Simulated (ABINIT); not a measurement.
ABINIT is run on CdSe (P6_3mc, 4 atoms in the cell), and the run fails. The aim is a self-consistent single point with DFT, PBEsol, plane waves, PAW (JTH v2.0 PBE PAW, files made for PBE).

Cell that was meant: a = 4.2985 Å, b = 4.2985 Å, c = 7.0152 Å, α = 90.00°, β = 90.00°, γ = 120.00°.

Part of the input:

```
# CdSe, JTH v2.0 PBE PAW
pp_dirpath "./"
pseudos "Se.GGA_PBE-JTH.xml, Cd.GGA_PBE-JTH.xml"
acell 3*1.0 Angstrom
rprim
         4.2984998856    0.0000000265    0.0000000000
```

The program printed (abridged):

```
...

--- !ERROR
src_file: m_chkinp.F90
src_line: 3967
mpi_rank: 0
message: |
    For pseudopotential 2  znucl from user input file=   3.4000E+01
    while znucl from pseudopotential file=  4.8000E+01
    Action: check znucl in input file, or check psp file. They must agree.
...

--- !ERROR
src_file: m_chkinp.F90
src_line: 4226
mpi_rank: 0
message: |
    Checking consistency of input data against itself gave 2 inconsistencies.
    The details of the problems can be found above (or in output or log file), in an earlier WARNING.
    In parallel, the details might not even be printed there. Then, try running in sequential to see the details.
...

 abinit_abort: decision taken to exit. Check above messages for more info
Abort(13) on node 0 (rank 0 in comm 0): application called MPI_Abort(MPI_COMM_WORLD, 13) - process 0

--- !ERROR
src_file: m_chkinp.F90
src_line: 3967
mpi_rank: 0
message: |
    For pseudopotential 1  znucl from user input file=   4.8000E+01
    while znucl from pseudopotential file=  3.4000E+01
    Action: check znucl in input file, or check psp file. They must agree.
...

--- !ERROR
src_file: m_chkinp.F90
src_line: 3967
mpi_rank: 0
message: |
    For pseudopotential 2  znucl from user input file=   3.4000E+01
    while znucl from pseudopotential file=  4.8000E+01
    Action: check znucl in input file, or check psp file. They must agree.
...

--- !ERROR
src_file: m_chkinp.F90
src_line: 4226
mpi_rank: 0
message: |
    Checking consistency of input data against itself gave 2 inconsistencies.
    The details of the problems can be found above (or in output or log file), in an earlier WARNING.
    In parallel, the details might not even be printed there. Then, try running in sequential to see the details.
...
```

### Question
Read the log: what does the program object to, and what is the fix?

### Answer
The fault is potential files assigned to the wrong elements; here the program stops on it instead of giving results. To fix it, match the files to the elements. The program stopped before any SCF iteration.

An input that runs soundly differs in these lines (not the only fix; some lines may just follow from the change or write a value another way):
```diff
-pseudos "Se.GGA_PBE-JTH.xml, Cd.GGA_PBE-JTH.xml"
+pseudos "Cd.GGA_PBE-JTH.xml, Se.GGA_PBE-JTH.xml"
```

With that input, the run converged in 35 iterations: free energy E − TS -3111.95 eV; top of the valence band (on the code's own zero) 1.39 eV; gap on the k-point mesh 0.53 eV; pressure 0.18 GPa; largest force (vector length) 0.022 eV/Å (DFT, PBEsol, plane waves, PAW (JTH v2.0 PBE PAW, files made for PBE)).

On the sound input: the starting cell comes from a database of published, mostly measured structures (it also holds non-ambient and calculated ones), without a prior relaxation at this level. The potentials were made for another functional than the one used.

These are the values that this program gave, and no reference: the one-centre exchange-correlation terms come from a truncated expansion.
